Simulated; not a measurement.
Electronic density of states of amorphous Sn$_{54}$Se$_{108}$, density 5.49 g/cm³, on a 2×2×2 Γ-centred mesh with a Gaussian width of 0.1 eV; energies count from the Fermi level. Cell and mesh are small, so fine structure isn't converged. Calculation: PBE-D3(BJ), scalar-relativistic without spin-orbit coupling, PAW (unnamed code default set, large-core Se) (plane waves to 420 eV). Sampling: a 2×2×2 Γ-centred mesh; Fermi-Dirac width 0.05 eV; no spin polarisation. On this mesh the highest filled and lowest empty levels lie 0.09 eV apart, with the Fermi level between them, so the nonzero density of states there comes from the Gaussian broadening and doesn't show a metal.

It comes from a melt-quench run on a machine-learned potential (CHGNet), relaxed afterwards by DFT. The hot cell started wider than the set density and was brought back towards it in steps. It is the lowest in DFT energy of 8 quenches. It is a model cell: composition and starting density were chosen by hand, and all elements were melted together. The geometry includes D3(BJ) dispersion. Its density started from a set value of 5.33 and ended at 5.49 g/cm³. The simulated quench (nominally 40 K/ps over its main leg) is rapid and tends to freeze in more defects than a deposited or slowly cooled glass has. Values belong to this one cell and scatter from quench to quench. Volume and shape were free in the relaxation.

(E - EF (eV), states/(eV atom)): (-12.00, 0.25); (-11.90, 0.25); (-11.80, 0.23); (-11.70, 0.30); (-11.60, 0.34); (-11.50, 0.39); (-11.40, 0.24); (-11.30, 0.06); (-11.20, 0.02); (-11.10, 0.06); (-11.00, 0.05); (-10.90, 0.01); (-10.80, 0.00); (-10.70, 0.00); (-10.60, 0.00); (-10.50, 0.00); (-10.40, 0.00); (-10.30, 0.00); (-10.20, 0.00); (-10.10, 0.00); (-10.00, 0.00); (-9.90, 0.00); (-9.80, 0.00); (-9.70, 0.00); (-9.60, 0.00); (-9.50, 0.00); (-9.40, 0.00); (-9.30, 0.00); (-9.20, 0.00); (-9.10, 0.00); (-9.00, 0.00); (-8.90, 0.00); (-8.80, 0.00); (-8.70, 0.00); (-8.60, 0.00); (-8.50, 0.00); (-8.40, 0.00); (-8.30, 0.00); (-8.20, 0.00); (-8.10, 0.02); (-8.00, 0.15); (-7.90, 0.30); (-7.80, 0.37); (-7.70, 0.42); (-7.60, 0.45); (-7.50, 0.50); (-7.40, 0.52); (-7.30, 0.50); (-7.20, 0.48); (-7.10, 0.43); (-7.00, 0.36); (-6.90, 0.36); (-6.80, 0.33); (-6.70, 0.30); (-6.60, 0.29); (-6.50, 0.25); (-6.40, 0.19); (-6.30, 0.16); (-6.20, 0.13); (-6.10, 0.10); (-6.00, 0.04); (-5.90, 0.01); (-5.80, 0.00); (-5.70, 0.00); (-5.60, 0.01); (-5.50, 0.08); (-5.40, 0.16); (-5.30, 0.19); (-5.20, 0.25); (-5.10, 0.40); (-5.00, 0.48); (-4.90, 0.51); (-4.80, 0.51); (-4.70, 0.52); (-4.60, 0.51); (-4.50, 0.54); (-4.40, 0.59); (-4.30, 0.60); (-4.20, 0.62); (-4.10, 0.64); (-4.00, 0.65); (-3.90, 0.65); (-3.80, 0.62); (-3.70, 0.63); (-3.60, 0.66); (-3.50, 0.65); (-3.40, 0.66); (-3.30, 0.68); (-3.20, 0.69); (-3.10, 0.70); (-3.00, 0.70); (-2.90, 0.69); (-2.80, 0.70); (-2.70, 0.74); (-2.60, 0.74); (-2.50, 0.72); (-2.40, 0.72); (-2.30, 0.74); (-2.20, 0.76); (-2.10, 0.75); (-2.00, 0.77); (-1.90, 0.80); (-1.80, 0.82); (-1.70, 0.82); (-1.60, 0.83); (-1.50, 0.82); (-1.40, 0.81); (-1.30, 0.80); (-1.20, 0.80); (-1.10, 0.78); (-1.00, 0.74); (-0.90, 0.67); (-0.80, 0.62); (-0.70, 0.59); (-0.60, 0.53); (-0.50, 0.48); (-0.40, 0.44); (-0.30, 0.33); (-0.20, 0.23); (-0.10, 0.15); (0.00, 0.10); (0.10, 0.14); (0.20, 0.17); (0.30, 0.20); (0.40, 0.29); (0.50, 0.33); (0.60, 0.34); (0.70, 0.37); (0.80, 0.42); (0.90, 0.40); (1.00, 0.40); (1.10, 0.41); (1.20, 0.37); (1.30, 0.33); (1.40, 0.35); (1.50, 0.40); (1.60, 0.43); (1.70, 0.40); (1.80, 0.41); (1.90, 0.45); (2.00, 0.44); (2.10, 0.43); (2.20, 0.44); (2.30, 0.47); (2.40, 0.52); (2.50, 0.57); (2.60, 0.61); (2.70, 0.61); (2.80, 0.58)
